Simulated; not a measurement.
## Worked example: self-consistent single point of YSb (Fm-3m, 2 atoms in the cell) in the unnamed code

Computed with LDA (PW92), PAW files made with PBE (plane waves; the unnamed code).

Input:

Unnamed-code input:
```yaml
# YSb
crystal:
  lattice:
    - [0.000000, 3.105790, 3.105790]
    - [3.105790, 0.000000, 3.105790]
    - [3.105790, 3.105790, 0.000000]
  atoms:
    - { symbol: Y, position: [0.500000, 0.500000, 0.500000] }
    - { symbol: Sb, position: [0.000000, 0.000000, 0.000000] }
basis:
  ecutwfc: 420.0
kpoints:
  mp_grid: { grid: [12, 12, 12] }
hamiltonian:
  xc: lda
  pseudopotentials: { paw: { folder: ./paw }, kind: paw }
scf:
  occupations: { method: fermi_dirac, width: 0.1 }
output:
  forces: true
  eigenvalues: true
  stress: true
```

The program printed (abridged):

```
Pseudopotentials: kind: paw
Pseudopotential: Y, paw, valence charge 11
Pseudopotential: Sb, paw, valence charge 15
Crystal: 2 atoms, lattice volume = 59.916 Å³
Basis set: ecut = 420 eV, 1211 PW (Γ)
Bands: 17, of which v1, the nominal top of the filled ones, is band 13 counted from 1 (12 counted from 0)
Symmetry: 48 space group operations
Space group: Fm-3m (ITA 225), of the structure as read, at distance tolerance 3.9e-5 Å
k-points: 72 of 1728
PAW frozen core: Y, regenerated for the run's functional, and the local potential with it
PAW frozen core: Sb, regenerated for the run's functional, and the local potential with it
Initial density: superposition of atomic densities (chi_scale 0.1, normalization cell, long waves kept (reshape's long-wave potential 0.00 eV rms))
Initial wavefunctions: pseudopotential atomic-orbital guess
Eigensolver: davidson
Functional: x = slater, c = lda
SCF iter   1: F=—  HF=-10084.046868 eV  |F-HF|=—  |Δ(HF+E_count)|=         —  Δρ=2.76e-2  dr2=5.17e-1  ethr=3.10e-3  ⟨swp⟩=5.6  Hψ=6207  notcnv=0
all-band conjugate gradients solve this SCF's bands
preconditioner: auto → Kerker (q_TF=auto, 2.374 Å⁻¹)
SCF iter   2: F=—  HF=-10083.899370 eV  |F-HF|=—  |Δ(HF+E_count)|=   1.47e-1  Δρ=1.42e-2  dr2=1.10e-1  ethr=1.99e-3  ⟨swp⟩=3.2  Hψ=2906  notcnv=0
SCF iter   3: F=—  HF=-10083.888664 eV  |F-HF|=—  |Δ(HF+E_count)|=   1.07e-2  Δρ=4.49e-3  dr2=1.03e-2  ethr=4.24e-4  ⟨swp⟩=3.0  Hψ=2438  notcnv=0
SCF iter   4: F=—  HF=-10083.889182 eV  |F-HF|=—  |Δ(HF+E_count)|=   5.17e-4  Δρ=7.85e-4  dr2=6.45e-4  ethr=3.95e-5  ⟨swp⟩=2.0  Hψ=1417  notcnv=0
SCF iter   5: F=—  HF=-10083.889143 eV  |F-HF|=—  |Δ(HF+E_count)|=   3.83e-5  Δρ=2.03e-4  dr2=3.83e-5  ethr=2.48e-6  ⟨swp⟩=2.0  Hψ=1494  notcnv=0
SCF iter   6: F=—  HF=-10083.889141 eV  |F-HF|=—  |Δ(HF+E_count)|=   2.15e-6  Δρ=5.19e-5  dr2=2.64e-6  ethr=1.47e-7  ⟨swp⟩=2.0  Hψ=1437  notcnv=0
SCF iter   7: F=-10083.889141 eV  HF=-10083.889141 eV  |F-HF|=5.97e-9  |Δ(HF+E_count)|=   3.21e-8  Δρ=8.41e-6  dr2=3.17e-8  ethr=3.85e-10  ⟨swp⟩=4.5  Hψ=5617  notcnv=0
SCF 1 converged in 7 iterations: F = -10083.889141 eV  dr2 = 3.17e-8
SCF converged after 7 iterations
Free energy (F): -10083.889141 eV
Harris-Foulkes:  -10083.889141 eV  (|F-HF|=5.97e-9)
Internal energy: -10083.879182 eV  (E = F + TS)
E sigma→0 (E₀):  -10083.884162 eV
Entropy (-TS):   -0.009959 eV (-4.980 meV/atom)
Fermi energy:    9.748107 eV
--- Per-component energies (eV) ---
  E_band       = -277.716290
  E_kinetic    = 481.306396
  E_local      = -2213.546652  (includes V_loc(G=0)·N_el)
  E_nonlocal   = 425.652382
  E_hartree    = 865.992399
  E_xc         = -275.624231
  E_vxc        = -296.490402  (∫ρ·V_xc dr)
  E_paw        = -7112.975557  (= ΣΔE_a)
  E_vpaw       = -406.623377  (= ΣTr[D̂ρ^β])
  E_aug_tail   = 0.000147  (compensation charges beyond the density's cutoff)
  E_ewald      = -2255.572461
  E_core_change = 0.888396  (= ΣΔE_core)
  E_smearing   = -0.009959  (= −TS)
  E_closure    = -0.000000  (closes the sum)
  Σ components = -10083.889141   (vs F -10083.889141, Δ=0.00e0)
--- Forces (eV/Å), atoms counted from 1 ---
  atom   1  Y      0.00000000    -0.00000000     0.00000000
  atom   2  Sb     0.00000000    -0.00000000    -0.00000000
  max |Σ_I F_I| component: 3.19e-29 eV/Å
--- Stress (GPa, compression-positive) ---
       -4.455798      -0.000000       0.000000
       -0.000000      -4.455798       0.000000
        0.000000       0.000000      -4.455798
  P = ⅓ Tr σ = -4.4558 GPa (-44.558 kbar)
  The stress holds the Pulay correction. Without it, at fixed plane waves, as pw.x and ABINIT print it: P = -4.4660 GPa
--- Band table (eV; the first three rows and the last of 72) ---
  k-point 0: bands = ["-33.0659", "-18.1494", "-18.1494", "-18.1170", "-18.1170", "-18.1170", "-13.0612", "-13.0612", "-13.0612", "-0.1266", "10.4422", "10.4422", "10.4422", "10.7914", "10.7914", "10.7914", "11.4084"]
  k-point 1: bands = ["-33.0656", "-18.1498", "-18.1498", "-18.1169", "-18.1168", "-18.1168", "-13.0678", "-13.0606", "-13.0606", "-0.0559", "9.6290", "9.9186", "9.9186", "10.9386", "10.9386", "11.1405", "11.9718"]
  k-point 2: bands = ["-33.0647", "-18.1511", "-18.1511", "-18.1168", "-18.1163", "-18.1163", "-13.0856", "-13.0592", "-13.0592", "0.1478", "8.5008", "9.2549", "9.2549", "11.1724", "11.1724", "11.3231", "12.9476"]
  k-point 71: bands = ["-33.0600", "-18.1527", "-18.1472", "-18.1153", "-18.1153", "-18.1116", "-13.1160", "-13.1160", "-13.0854", "1.1872", "7.3717", "7.3717", "7.5108", "12.0031", "12.0031", "12.4158", "13.1712"]
```

The run converged in 7 iterations.

The starting cell comes from a database of computed structures (which also holds hypothetical and non-ambient phases and stackings), without a prior relaxation at this level. Spin-orbit coupling is off. With a pressure of about -4 GPa the cell is away from its equilibrium volume at this level. The unnamed code's pressure includes its estimate of the finite-basis (Pulay) stress.
